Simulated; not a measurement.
Worked example: self-consistent single point of AgI (F-43m, 2 atoms in the cell) in the unnamed code.

Level of theory: HSE06, PAW files made with PBE (plane waves; the unnamed code).

```
CELL_PARAMETERS angstrom
      0.00000     3.36152     3.36152
      3.36152     0.00000     3.36152
      3.36152     3.36152     0.00000
ATOMIC_POSITIONS crystal
  Ag 0.00000 0.00000 0.00000
  I  0.75000 0.75000 0.75000
```

Reference input (self-consistent single point, DFT, HSE06, plane waves, PAW files made with PBE): basis.ecutwfc = 420 eV; kpoints.mp_grid.grid = 5 5 5; hamiltonian.xc = hse06; hamiltonian.pseudopotentials = {kind: paw} (the program's default PAW files); scf.occupations.method = fixed. This run's input differs from it in these lines:

Unnamed-code input:
```diff
@@ -10,3 +10,3 @@
 basis:
-  ecutwfc: 420.0
+  ecutwfc: 380.0
 kpoints:
```

Output, abridged:

```
   [... inner SCF lines left out ...]
SCF 1 stopped early in 5 iterations: F = -15104.160026 eV  dr2 = 6.58e-5
Functional: x = pbe(κ = 0.804, μ = 0.2195149727645171) + 0.25 (exact − pbe) at short range (hse, ω = 0.20786987370883472 Å⁻¹), c = pbe(β = 0.06672455060314922); HSE06 as pw.x's `hse` composes it (authors' and Libxc's form: `xc: wpbeh`)
Exchange kernel: α = 0.2500, screened, ω = 0.2079 Å⁻¹, Wigner–Seitz truncation, v(0) = 1046.5891 eV·Å³, q-mesh 5×5×5, nearest image of the exchange supercell L = 23.77 Å, pair-density grid 18×18×18, without the augmentation charges, whose exchange [...]
SCF 2 stopped early in 5 iterations: F = -15112.319025 eV  dr2 = 6.43e-6
hybrid outer 1: dexx = +1.004e-2 eV, tail = 5.25e-5 eV
Exchange kernel: α = 0.2500, screened, ω = 0.2079 Å⁻¹, Wigner–Seitz truncation, v(0) = 1046.5891 eV·Å³, q-mesh 5×5×5, nearest image of the exchange supercell L = 23.77 Å, pair-density grid 18×18×18, without the augmentation charges, whose exchange [...]
SCF 3 converged in 4 iterations: F = -15112.319191 eV  dr2 = 8.67e-9
hybrid outer 2: dexx = +4.908e-7 eV, tail = 4.87e-8 eV, Δε = 4.39e-3 eV (about 1.74e-4 eV left of the loop's levels)
hybrid SCF converged: 2 outer / 9 inner (+5 warm-up), last move |dexx| = 4.91e-7 eV, tail = 4.87e-8 eV
Stability not checked (fock_operator)
Free energy (F): -15112.319191 eV
Frozen-core exchange: fock
Internal energy: -15112.319191 eV  (E = F + TS)
E sigma→0 (E₀):  -15112.319191 eV
Fermi energy:    4.623184 eV
--- Forces (eV/Å), atoms counted from 1 ---
  atom   1  Ag    -0.00000000     0.00000000     0.00000000
  atom   2  I      0.00000000    -0.00000000    -0.00000000
--- Stress (GPa, compression-positive) ---
       -1.058271       0.000000      -0.000000
       -0.000000      -1.058271       0.000000
       -0.000000       0.000000      -1.058271
  P = ⅓ Tr σ = -1.0583 GPa (-10.583 kbar)
  The stress holds the Pulay correction. Without it, at fixed plane waves, as pw.x and ABINIT print it: P = -1.0999 GPa
```

The run converged, with 14 iterations in all over 3 SCF loops. Against the reference run the free energy rises by 1.9 meV/atom, the pressure hardly changes (-1.07 to -1.06 GPa) and the gap on the mesh stays at 2.513 eV.

The starting cell comes from a database of computed structures (which also holds hypothetical and non-ambient phases and stackings), without a prior relaxation at this level. Its lattice was rescaled by a random factor within 2.5 % of one. Spin-orbit coupling is off. The unnamed code's pressure includes its estimate of the finite-basis (Pulay) stress. The cutoff lies below the one recommended for these files.

Cost on one core of a shared machine: roughly 50 s.
